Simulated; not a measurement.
Step by step: energy change on adding O to slab B from O2 (gas)

This concerns the energy change on adding O to slab B from O2 (gas). Reaction: cell B + 1/2 O2 (gas) → cell A. The sign is products less reactants.

A: a slab of W (bcc, Im-3m) cut along (110), 25 atoms, oblique cell of 5.51 × 9.00 Å (28.7 Å²), symmetry Cm within 0.02 Å, 12.3 Å thick under 16 Å of vacuum, in-plane vectors held at the crystal's; planes from bottom to top: W4 × 6 | O; added, foreign or displaced atoms, above the top plane: O bound to 3 W at 2.06–2.10 Å; against B it holds O more, on a cell with four atoms a plane. Spin state of A with PBE: run without spin.

B: a slab of W (bcc, Im-3m) cut along (110), 24 atoms, oblique cell of 5.51 × 9.00 Å (28.7 Å²), symmetry Cmme within 0.02 Å, 11.1 Å thick under 16 Å of vacuum, in-plane vectors held at the crystal's; planes from bottom to top: W4 × 6; all atoms within 0.5 Å of the crystal's sites, so no reconstruction; spin state with PBE: run without spin.

Setting: static, neutral cells (PAW) whose structures rest at the PBE level. The program runs with its default PAW set. Larger cells are relaxed from a start prepared with the learned potential CHGNet till forces fall under 0.03 eV/Å, which some starts already meet. A dispersion term (D3(BJ), or D4 for r2SCAN) was computed beside these levels and is taken off wherever the name lacks it. Space groups of crystals are read within 0.01 Å. Spin-orbit coupling is left out. The d electrons get no Hubbard U. Cell A has symmetry Cm within 0.02 Å and got no random move, so less symmetric positions, which may lie lower, weren't tried.

Total energies of the cells in eV, at zero smearing width. They compare only within one column; the weights balance every element.

```
cell                   atoms  weight            PBE
---------------------  -----  ------  -------------
A: W(110) slab with O     25      +1  -249793.24956
B: W(110) slab            24      −1  -249224.12619
O2 (gas)                   2    −1/2    -1129.93688
```

PBE: (-249793.24956) − (-249224.12619) − 1/2 × (-1129.93688) = -4.155 eV.

What follows from the PBE value: Per mole of the reaction as written, -4.155 eV × 96.485 = -400.9 kJ.
